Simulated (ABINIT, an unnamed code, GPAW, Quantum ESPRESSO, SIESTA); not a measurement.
# One structure in several programs: Ba (Im-3m, 1 atom in the cell)

Self-consistent single point.

```yaml
crystal:
  lattice:
    - [-2.53435, 2.53435, 2.53435]
    - [2.53435, -2.53435, 2.53435]
    - [2.53435, 2.53435, -2.53435]
  atoms:
    - { symbol: Ba, position: [0.00000, 0.00000, 0.00000] }
```

Shared settings, as the unnamed code writes them: kpoints.mp_grid.grid = 3 3 3; scf.occupations.method = fermi_dirac; scf.occupations.width = 0.0073 Ry. Potentials and cutoffs stand in the table.

```
code                                                                                                                                model  pressure (GPa)       cutoff
----------------  -----------------------------------------------------------------------------------------------------------------------  --------------  -----------
Quantum ESPRESSO                                                          PBE, PseudoDojo standard norm-conserving (PBE) pseudopotentials           -0.62        60 Ry
SIESTA            GGA PBE, numerical atomic orbitals DZP, PseudoDojo PBE standard norm-conserving potentials (rewritten from UPF to PSML)            4.88  grid 300 Ry
GPAW                                                                                         PBE, GPAW PAW datasets PBE (gpaw-data 1.0.1)           -0.56       600 eV
unnamed                                                                                                                    PBE, PAW files           -0.63      30.9 Ry
ABINIT                                                                                                        PBE, PAW (JTH v2.0 PBE PAW)           -0.56        20 Ha
```

The spread over the programs that give each value: pressure within 5.51 GPa.

SIESTA uses small atom-centred bases, whose incompleteness enters pressures, forces and empty levels differently from a plane-wave cutoff. Its automatic DZP basis for Ba has only 9 functions, all s and p: the 5d functions that barium's bonding needs are missing, so its pressure here is no measure of what a DZP basis with d functions would give. The unnamed code's pressure is given at a fixed set of plane waves, as the other plane-wave codes print theirs. In the pressure, SIESTA (by 5.47) lies more than 1 GPa from the median of the plane-wave programs.

On the base mesh (9 9 9) the same programs gave: the unnamed code pressure -0.22 GPa; Quantum ESPRESSO pressure -0.22 GPa; ABINIT pressure -0.18 GPa; GPAW pressure -0.17 GPa; SIESTA pressure 4.97 GPa.

The values differ from the base mesh's, so the mesh still matters here: the table compares the programs at equal settings.

The starting cell has typed, rounded lattice constants, without a prior relaxation at this level. Its lattice was rescaled by a random factor within 2.5 % of one.

Left out of this page: CP2K (on another mesh); Elk and FLEUR (not drawn, or without a comparable value).

Keys are those of the unnamed code.
